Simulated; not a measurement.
The parent structure is Au in the fcc (Cu type) structure (space group Fm-3m, No. 225; a = 4.158 Å; relaxed with 0.1 eV smearing). Axes: x, y, z lie along the cube axes.

The values are results of PBE, PAW, 420 eV (scalar-relativistic without spin-orbit coupling), earlier PAW set, not measurements.

Before the change:

* **Shortest interatomic distance**: 5.556 bohr

Now apply this change: biaxial strain −0.66 %, plane normal [111], relaxed out of plane (Cartesian); in-plane vectors clamped, the third vector and the atoms free.

### Question
Predict the new out-of-plane strain.

### Answer
The out-of-plane strain comes out as +1.01 %.

### Question
What does the calculation give for the shortest interatomic distance after the change?

### Answer
The shortest interatomic distance decreases by 0.037 bohr to 5.519 bohr.

### Question
Predict the new in-plane stress.

### Answer
The mean in-plane stress (compression positive) is +0.7 GPa.

No phonon test of stability was made.
